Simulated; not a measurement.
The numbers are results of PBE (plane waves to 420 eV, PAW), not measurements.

Electrostatic potential energy of an electron, averaged over planes parallel to the surface, in eV from the Fermi level, for a constructed model of the (100) surface of rock-salt TiN, a layer of Mo, one atom over each N (bottom of the slab: a bare face, its two planes held):

(z (Å), V (eV)): (3.83, 2.48); (4.13, 2.48); (4.42, 2.47); (4.72, 2.47); (5.01, 2.45); (5.31, 2.43); (5.60, 2.39); (5.90, 2.32); (6.19, 2.17); (6.49, 1.89); (6.78, 1.32); (7.08, 0.10); (7.38, -2.89); (7.67, -9.28); (7.96, -16.42); (8.26, -18.64); (8.55, -14.26); (8.85, -6.93); (9.14, -2.65); (9.44, -3.11); (9.73, -8.27); (10.03, -15.64); (10.32, -19.07); (10.62, -15.75); (10.91, -8.43); (11.21, -3.21); (11.50, -2.56); (11.80, -6.62); (12.09, -14.09); (12.39, -18.86); (12.68, -17.02); (12.98, -10.21); (13.27, -4.24); (13.57, -2.62); (13.86, -5.79); (14.16, -12.82); (14.46, -18.46); (14.75, -17.87); (15.04, -11.49); (15.34, -4.75); (15.63, -2.38); (15.93, -4.70); (16.22, -11.19); (16.52, -17.63); (16.81, -18.53); (17.11, -13.05); (17.40, -5.78); (17.70, -2.40); (17.99, -3.88); (18.29, -10.17); (18.58, -17.17); (18.88, -18.87); (19.18, -13.92); (19.47, -6.69); (19.77, -3.28); (20.06, -5.84); (20.36, -11.97); (20.65, -16.75); (20.95, -16.73); (21.24, -11.74); (21.54, -4.89); (21.83, -0.20); (22.12, 1.89); (22.42, 2.97); (22.71, 3.56); (23.01, 3.87); (23.30, 4.04); (23.60, 4.13); (23.89, 4.17); (24.19, 4.20); (24.48, 4.21); (24.78, 4.22); (25.07, 4.22)

Slab: 13 atoms, 13.1 Å thick at the start with caps and adatoms (thin: gaps and levels are the slab's own); k 12x12x1, smearing 0.1 eV, dipole-corrected; 4 atoms held, the rest relaxed; held to the start's symmetry, so lower structures may exist; no spin, no spin-orbit, no U. In PBE it is, or lies within 0.01 eV a 1x1 cell of, the lowest of the 2 structures of its composition computed so far; subsurface sites and larger cells were not tried.

Q: The surface cell has an area of 9.02 Å². What dipole along the normal does the step between the two vacuum levels imply?

A: the top vacuum level lies 1.74 eV above the bottom one; p = −ε₀ A ΔV (ε₀ = 0.005526 e/(V·Å)) gives -0.09 e·Å a cell.
